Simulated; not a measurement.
Starting structure for a constructed model of the (110) surface of bcc W, a cell of two sites (a+b, b-a) surface alloy, In on one W site of the top plane (bottom of the slab: a bare face, its two planes held).

```xyz
12
Lattice="1.8385 2.6000 0.0000 -3.6769 2.6000 0.0000 0.0000 0.0000 27.5000" Properties=species:S:1:pos:R:3 pbc="T T T"
W      0.9192     1.3000     8.1509
W     -1.8385     1.3000     8.1509
W      0.0000     0.0000    10.4026
W     -0.9192     2.6000    10.4026
W      0.9192     1.3000    12.6542
W     -1.8385     1.3000    12.6542
W      0.0000     0.0000    14.9058
W     -0.9192     2.6000    14.9058
W      0.9192     1.3000    17.1574
W     -1.8385     1.3000    17.1574
In     0.0000     0.0000    19.3491
W     -0.9192     2.6000    19.3491
```

Computed with PBE (plane waves to 420 eV, PAW).

Model: 12-atom slab, 11.2 Å thick at the start with caps and adatoms (thin: gaps and levels are the slab's own), 12x8x1 mesh, Fermi-Dirac 0.1 eV, dipole correction, 4 atoms held, the rest relaxed; symmetry of the start imposed; no spin, no spin-orbit, no U. Held atoms (counted from 1): 1, 2, 3, 4.

Q: Which atoms move most when this structure relaxes, how far, and what energy is gained?

A: the energy falls by 0.80 eV. It is one candidate, not shown to be the stable structure of the face. Moves over a fifth of the largest (Å, atoms counted from 1):

```json
[
 {"atom": "In11", "Δx": "0.00", "Δy": "0.00", "Δz": "0.58"},
 {"atom": "W12", "Δx": "0.00", "Δy": "0.00", "Δz": "-0.13"}
]
```

Path of the relaxation:

```tsv
step	E − E_final (eV)	largest force component (eV/Å)
1	0.799	2.914
2	0.240	0.933
3	0.120	1.128
4	0.005	0.262
5	0.000	0.080
6	0.000	0.028
7	0.000	0.005
```
